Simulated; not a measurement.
```
CELL_PARAMETERS angstrom
      3.84922     0.00000     0.00000
     -1.92461     3.33352     0.00000
      0.00000     0.00000    29.65730
ATOMIC_POSITIONS crystal
  Zn 0.00000 0.00000 0.00080
  S  0.00000 0.00000 0.07983
  Zn 0.33333 0.66667 0.10639
  S  0.33333 0.66667 0.18582
  Zn 0.66667 0.33333 0.21238
  S  0.66667 0.33333 0.29180
  Zn 0.00000 0.00000 0.31837
  S  0.00000 0.00000 0.39781
  Zn 0.33333 0.66667 0.42427
  Se 0.33333 0.66667 0.50769
  Zn 0.66667 0.33333 0.53986
  Se 0.66667 0.33333 0.62287
  Zn 0.00000 0.00000 0.65506
  Se 0.00000 0.00000 0.73808
  Zn 0.33333 0.66667 0.77028
  Se 0.33333 0.66667 0.85331
  Zn 0.66667 0.33333 0.88550
  Se 0.66667 0.33333 0.96849
```

Methods: PBE (plane waves to 420 eV, PAW); HSE06 (plane waves to 420 eV, PAW); HSE06 with spin-orbit coupling (plane waves to 420 eV, PAW). Geometries and values that name no level are of the first. Values not marked SOC have no spin–orbit coupling; PBE gaps are too small against experiment. Its k-point mesh 9×9×1, Fermi–Dirac width 0.01 eV. HSE06 ran on meshes of its own (6×6×1, 6×6×2); its edges and gaps are taken over the mesh and over extra points off it, mostly where PBE has its edges.

Task: This cell holds two materials in layers. Name them, and give its gap and band alignment.

Result: A (111) superlattice of 4 double layers of ZnS and 5 of ZnSe (both in the zinc blende type), in-plane lattice that of ZnS; the cell holds Zn9S4Se5. Offsets are the edge of ZnSe less that of ZnS.
```
Item                                                                                      Value
------------------------------------------------------------------------  ---------------------
strain of bulk ZnSe held on this lattice, in plane and along the normal   -5.04 %, then +3.24 %
PBE gap of the superlattice over the mesh and listed points off it                      1.18 eV
slope of the mean potential energy in ZnS                                        +0.6 MV/cm × e
slope of the mean potential energy in ZnSe                                       -0.4 MV/cm × e
HSE06 gap of the superlattice over the mesh and listed points off it                    2.27 eV
HSE06+SOC gap of the superlattice over the mesh and listed points off it                2.12 eV
valence offset, ZnSe less ZnS (PBE)                                                    +0.86 eV
valence offset, ZnSe less ZnS (HSE06 edges on the PBE line-up)                         +0.96 eV
```
